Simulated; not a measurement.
Consider ZnSe in the zinc blende structure (space group F-43m, No. 216; a = 5.665 Å).

The values are results of r2SCAN/PAW, no SOC, not measurements.

Its conduction minimum is a single valley at Γ with mass 0.12 mₑ.

It is then changed as follows: electron doping at 2.0×10^21 cm⁻³ (0.0909 per cell), with a uniform compensating background at fixed cell and a 300 K Fermi–Dirac width.

Q: Where would a parabolic band put the Fermi level, and where does the calculation put it?

A: k_F = (3π²n)^(1/3) = 0.390 Å⁻¹, so ħ²k_F²/2m = 4.7 eV above the band edge at zero temperature. The calculation gives 1.45 eV (to 0.05 eV): the band is strongly non-parabolic or higher valleys fill at this density.

Carriers are added with a uniform compensating background; total energy and stress of such cells depend on the potential's zero and are not compared. Masses are band curvatures over ±0.01 Å⁻¹ around the edge. Relaxations can't break the symmetry they start with, and stability was not tested.
